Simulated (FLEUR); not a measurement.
FLEUR is run on La2O3 (P-3m1, 5 atoms in the cell), and the run fails. The aim is a self-consistent single point with DFT, PBE, all-electron FLAPW (FLEUR), scalar-relativistic valence.

Cell that was meant: a = 4.0000 Å, b = 4.0000 Å, c = 6.2195 Å, α = 90.00°, β = 90.00°, γ = 120.00°.

Part of the input:

```xml
   </comment>
   <calculationSetup>
      <cutoffs Kmax="4.0" Gmax="16.0" GmaxXC="16.0" numbands="0"/>
      <scfLoop itmax="9" minDistance="0.00001" maxIterBroyd="40" imix="Anderson" alpha="0.05" precondParam="0.0" spinf="2.0"/>
      <coreElectrons ctail="T" frcor="F" kcrel="0" coretail_lmax="0"/>
      <xcFunctional name="pbe" relativisticCorrections="F"/>
      <magnetism jspins="1"/>
```

The program printed (abridged):

```
 Iteration:     1   Distance:      21.08353014 me/bohr^3
 Iteration:     2   Distance:      17.45762254 me/bohr^3
 Iteration:     3   Distance:       6.77849898 me/bohr^3
 Iteration:     4   Distance:       8.67025192 me/bohr^3
 Iteration:     5   Distance:       2.14934569 me/bohr^3
 Iteration:     6   Distance:       1.25225147 me/bohr^3
 Iteration:     7   Distance:       0.98297701 me/bohr^3
 Iteration:     8   Distance:       0.34652255 me/bohr^3
 Iteration:     9   Distance:       0.29101434 me/bohr^3
 Run finished successfully
 Stop message:
   all done

[file out, last iteration]
             iter=      9
[...]
          total density-effective poten   -2.8995590405E+04
          total charge density-energy d   -4.3403133611E+02
 Updated energy parameters for spin:           1
[...]
 fermi energy and band-weighting factors:

[...]
FERMIE:
   [... lines left out ...]
          first approx. to ef    (T=0)  :   0.300356 htr   (energy of the highest occ. eigenvalue)
FERHIS:  Fermi-Energy by histogram:
          bandgap                     :   0.140730 htr
          charge neutrality (T=0)     :   0.000000    (zero if the highest occ. eigenvalue is "entirely" occupied)
 Direct bandgap for spin            1 :   0.14641649235178156       Htr
 ---->    free energy=                    -17221.4701589000 htr
   [... lines left out ...]
      extrapolation for T->0
 ---->    total electron energy=          -17221.4701589000 htr
 ***** TOTAL FORCES ON ATOMS *****
 TOTAL FORCE FOR ATOM TYPE=  1  X= -3.779   Y=  2.182   Z= -2.894
                       FX_TOT= 0.000000 FY_TOT= 0.000000 FZ_TOT=-0.013260
 TOTAL FORCE FOR ATOM TYPE=  2  X= -3.779   Y=  2.182   Z=  4.162
                       FX_TOT= 0.000000 FY_TOT= 0.000000 FZ_TOT=-0.002753
 TOTAL FORCE FOR ATOM TYPE=  3  X=  0.000   Y=  0.000   Z=  0.000
                       FX_TOT= 0.000000 FY_TOT= 0.000000 FZ_TOT= 0.000000
No new postions, force convergence required= 0.00001; max force distance= 0.00347
---->    distance of charge densities for spin  1                 it=    9:     0.291014 me/bohr**3
GENERALIZED ANDERSON MIXING: alpha=   0.05000 History-length=8
     ******* it=  9  is completed********
```

What caused this, and what should be changed?

The fault is an iteration limit that is too low. The loop is cut before its threshold is met, so whatever is printed at the end is not self-consistent. To fix it, raise the limit well above the number of iterations that the loop needs. The run ended unconverged after 9 iterations.

The sound input it was made from differs as follows (other fixes are possible):
```diff
-      <scfLoop itmax="9" minDistance="0.00001" maxIterBroyd="40" imix="Anderson" alpha="0.05" precondParam="0.0" spinf="2.0"/>
+      <scfLoop itmax="80" minDistance="0.00001" maxIterBroyd="40" imix="Anderson" alpha="0.05" precondParam="0.0" spinf="2.0"/>
```

With that input, the run converged in 19 iterations: free energy E − TS -468620.0778 eV; top of the valence band (on the code's own zero) 8.20 eV; gap on the k-point mesh 3.84 eV; largest force (vector length) 0.326 eV/Å (DFT, PBE, all-electron FLAPW (FLEUR), scalar-relativistic valence).

On the sound input: the starting cell comes from a database of computed structures (which also holds hypothetical and non-ambient phases and stackings), without a prior relaxation at this level. Its lattice was rescaled by a random factor within 2.5 % of one. Values depend on the basis (sphere radii, cutoffs, local orbitals), which need not be converged.
